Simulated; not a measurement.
Consider Mg$_{2}$Sn (space group Fm-3m, No. 225; a = 6.746 Å).

All numbers come from PBEsol, scalar-relativistic without spin-orbit coupling.

One change was made to it. Results:

The shortest interatomic distance decreases by 0.313 Å to 2.608 Å; the density increases by 1.47 g/cm³ (3.62 g/cm³ → 5.09 g/cm³); the band gap stays zero.

Task: Name the change that was made.
A. pressure 2.1 GPa
B. pressure −2 GPa
C. pressure 30 GPa
D. pressure 0.9 GPa

Result: C, pressure 30 GPa. For comparison, the shortest interatomic distance in the other runs: pressure 0.9 GPa gives 2.902 Å; pressure −2 GPa gives 2.971 Å; pressure 2.1 GPa gives 2.879 Å.

Load acts through the strain it causes; cell and atoms are relaxed under it. No phonon test of stability was made. Competing high-pressure phases were not computed.
